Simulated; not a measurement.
The parent structure is GaAgS$_{2}$ in the chalcopyrite structure (space group I-42d, No. 122; a = 5.651 Å, c = 10.499 Å). Axes: x, y, z lie along a, b, c of the conventional cell.

The change: strain tensor (xx, yy, zz, yz, xz, xy) = (−1.96, −1.69, +1.08, −0.48, +0.71, +0.34) %, atoms relaxed at fixed cell.

The values are results of PBEsol/PAW, no SOC, not measurements.

**Question.** Give the band edges at the high-symmetry points of the new zone, measured from its valence-band maximum.

**Answer.** 
| point | valence edge (eV) | conduction edge (eV) |
|---|---|---|
| Γ | 0.00 | 1.00 |
| X | -0.43 | 2.82 |
| Y | -0.43 | 2.84 |
| Z | -0.89 | 2.86 |
| R₂ | -0.50 | 2.20 |
| T₂ | -0.43 | 2.75 |
| U₂ | -0.43 | 2.76 |
| V₂ | -0.46 | 2.09 |

The gap is 1.00 eV, direct at Γ.

Gaps are read on the SCF mesh and a high-symmetry path. Whether these cells are dynamically stable was not tested. k-point labels follow each cell's own Brillouin zone.
